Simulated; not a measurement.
A geometry from early in the relaxation of a constructed model of the (111)A surface of zinc-blende InP, In-terminated, 2x2 In adatom at T1 (bottom of the slab: 3 H on 4 bottom sites).

Host crystal: zinc-blende InP, with a band gap (PBE, scalar-relativistic without spin-orbit coupling).

```yaml
crystal:
  lattice:
    - [8.42871, 0.00000, 0.00000]
    - [-4.21436, 7.29948, 0.00000]
    - [0.00000, 0.00000, 32.00000]
  atoms:
    - { symbol: P, position: [0.00000, 0.00000, 0.30182] }
    - { symbol: P, position: [0.50000, 0.00000, 0.30182] }
    - { symbol: P, position: [0.00000, 0.50000, 0.30182] }
    - { symbol: P, position: [0.50000, 0.50000, 0.30182] }
    - { symbol: In, position: [0.33333, 0.16667, 0.32871] }
    - { symbol: In, position: [0.83333, 0.16667, 0.32871] }
    - { symbol: In, position: [0.33333, 0.66667, 0.32871] }
    - { symbol: In, position: [0.83333, 0.66667, 0.32871] }
    - { symbol: P, position: [0.33333, 0.16667, 0.40936] }
    - { symbol: P, position: [0.83333, 0.16667, 0.40936] }
    - { symbol: P, position: [0.33333, 0.66667, 0.40936] }
    - { symbol: P, position: [0.83333, 0.66667, 0.40936] }
    - { symbol: In, position: [0.16667, 0.33333, 0.43624] }
    - { symbol: In, position: [0.66667, 0.33333, 0.43624] }
    - { symbol: In, position: [0.16667, 0.83333, 0.43624] }
    - { symbol: In, position: [0.66667, 0.83333, 0.43624] }
    - { symbol: P, position: [0.16667, 0.33333, 0.51689] }
    - { symbol: P, position: [0.66667, 0.33333, 0.51689] }
    - { symbol: P, position: [0.16667, 0.83333, 0.51689] }
    - { symbol: P, position: [0.66667, 0.83333, 0.51689] }
    - { symbol: In, position: [0.00000, 0.00000, 0.54377] }
    - { symbol: In, position: [0.50000, 0.00000, 0.54377] }
    - { symbol: In, position: [0.00000, 0.50000, 0.54377] }
    - { symbol: In, position: [0.50000, 0.50000, 0.54377] }
    - { symbol: P, position: [0.00000, 0.00000, 0.62442] }
    - { symbol: P, position: [0.50000, 0.00000, 0.62442] }
    - { symbol: P, position: [0.00000, 0.50000, 0.62442] }
    - { symbol: P, position: [0.50000, 0.50000, 0.62442] }
    - { symbol: In, position: [0.33333, 0.16667, 0.65130] }
    - { symbol: In, position: [0.83333, 0.16667, 0.65130] }
    - { symbol: In, position: [0.33333, 0.66667, 0.65130] }
    - { symbol: In, position: [0.83333, 0.66667, 0.65130] }
    - { symbol: H, position: [0.00000, 0.00000, 0.25682] }
    - { symbol: H, position: [0.50000, 0.00000, 0.25682] }
    - { symbol: H, position: [0.00000, 0.50000, 0.25682] }
    - { symbol: In, position: [0.33333, 0.16667, 0.74318] }
```

Set-up: 36 atoms, 15.6 Å thick at the start with caps and adatoms; mesh 3x3x1; 0.025 eV smearing; dipole correction on; one frame; held to the start's symmetry, so lower structures may exist; no spin (no spin-polarised run to compare, though such a face may carry moments), no spin-orbit, no U.

Q: Which of the free atoms feel forces over three tenths of the largest in PBE, and what are they? Held atoms (counted from 1): 9, 10, 11, 12, 13, 14, 15, 16.

A: 

```csv
atom,Fx (eV/Å),Fy,Fz
In5,0.00,1.00,-0.18
In7,0.87,-0.50,-0.19
In8,-0.87,-0.50,-0.19
In29,0.00,0.00,0.61
P4,0.00,0.00,-0.33
H33,-0.01,0.01,0.33
H34,0.01,0.01,0.33
H35,0.00,-0.01,0.33
P27,0.00,-0.01,0.31
```
